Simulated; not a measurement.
rock salt PbSe, (001) cell, strained to PbS -3.0% (held in plane at the lattice of PbS strained by -3 %): strain -6.24 and -6.24 % in plane, +1.47 % along the normal after relaxing.

```yaml
crystal:
  lattice:
    - [4.12191, 0.00000, 0.00000]
    - [0.00000, 4.12191, 0.00000]
    - [0.00000, 0.00000, 6.30894]
  atoms:
    - { symbol: Pb, position: [0.00000, 0.00000, 0.00000] }
    - { symbol: Se, position: [0.50000, 0.50000, 0.00000] }
    - { symbol: Pb, position: [0.50000, 0.50000, 0.50000] }
    - { symbol: Se, position: [0.00000, 0.00000, 0.50000] }
```

Values marked by level come from PBE (plane waves to 420 eV, PAW); r2SCAN (plane waves to 500 eV, PAW); PBE with spin-orbit coupling (plane waves to 420 eV, PAW); HSE06 (plane waves to 420 eV, PAW); HSE06 with spin-orbit coupling (plane waves to 420 eV, PAW). Geometries and values that name no level are of the first. Values not marked SOC have no spin–orbit coupling. Its k-point mesh 8×8×5, Fermi–Dirac width 0.01 eV. HSE06 ran on meshes of its own (5×5×3, 4×4×3); its edges and gaps are taken over the mesh and over extra points off it, mostly where PBE has its edges.

All levels ran on one geometry.

| level | mesh | gap (eV) | valence edge over the mean potential (eV) | conduction edge (eV) |
|---|---|---|---|---|
| PBE | 8×8×5 | under 0.05 | – | – |
| r2SCAN | 8×8×5 | 0.11 | 4.13 | 4.23 |
| HSE06 | 5×5×3 | 0.29 | 3.96 | 4.25 |
| PBE+SOC | 8×8×5 | 0.16 | 3.96 | 4.12 |
| HSE06+SOC | 4×4×3 | 0.35 | 3.68 | 4.03 |
